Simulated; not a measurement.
**TeO₂ (Pbca, No. 61; start mp-2125; cell taken from a computed entry)**

Computed with r²SCAN+rVV10 (plane waves, PAW).

Settings: plane-wave cutoff 500 eV, 8×8×4 k mesh (along the axes of the cell as run), Fermi–Dirac smearing 0.05 eV, scalar-relativistic PAW data made under PBE.

Cell (relaxed at this level):

```cif
data_O16Te8
_chemical_formula_sum 'Te8 O16'
_space_group_name_H-M_alt 'P 1'
_space_group_IT_number 1
_cell_length_a 5.36411
_cell_length_b 5.61018
_cell_length_c 12.15084
_cell_angle_alpha 90.000
_cell_angle_beta 90.000
_cell_angle_gamma 90.000
loop_
_space_group_symop_operation_xyz
  'x, y, z'
loop_
_atom_site_label
_atom_site_type_symbol
_atom_site_fract_x
_atom_site_fract_y
_atom_site_fract_z
_atom_site_occupancy
Te1 Te 0.52068 0.12301 0.38227 1
Te2 Te 0.47932 0.87699 0.61773 1
Te3 Te 0.97932 0.87699 0.88227 1
Te4 Te 0.02068 0.12301 0.11773 1
Te5 Te 0.02068 0.37699 0.61773 1
Te6 Te 0.97932 0.62301 0.38227 1
Te7 Te 0.47932 0.62301 0.11773 1
Te8 Te 0.52068 0.37699 0.88227 1
O1 O 0.71394 0.41915 0.33332 1
O2 O 0.28606 0.58085 0.66668 1
O3 O 0.78606 0.58085 0.83332 1
O4 O 0.21394 0.41915 0.16668 1
O5 O 0.21394 0.08085 0.66668 1
O6 O 0.78606 0.91915 0.33332 1
O7 O 0.28606 0.91915 0.16668 1
O8 O 0.71394 0.08085 0.83332 1
O9 O 0.36126 0.66979 0.97139 1
O10 O 0.63874 0.33021 0.02861 1
O11 O 0.13874 0.33021 0.47139 1
O12 O 0.86126 0.66979 0.52861 1
O13 O 0.86126 0.83021 0.02861 1
O14 O 0.13874 0.16979 0.97139 1
O15 O 0.63874 0.16979 0.52861 1
O16 O 0.36126 0.83021 0.47139 1
```

```json
{
 "band_gap": "2.56 eV (on the SCF k mesh)"
}
```

Note: the relaxation could not lower the start's symmetry, so the cell can be a saddle point above a distorted one.

Spin–orbit coupling is not included.

Static lattice: no zero-point or thermal effects.

A start named mp-… is a Materials Project structure, which need not be a measured phase.
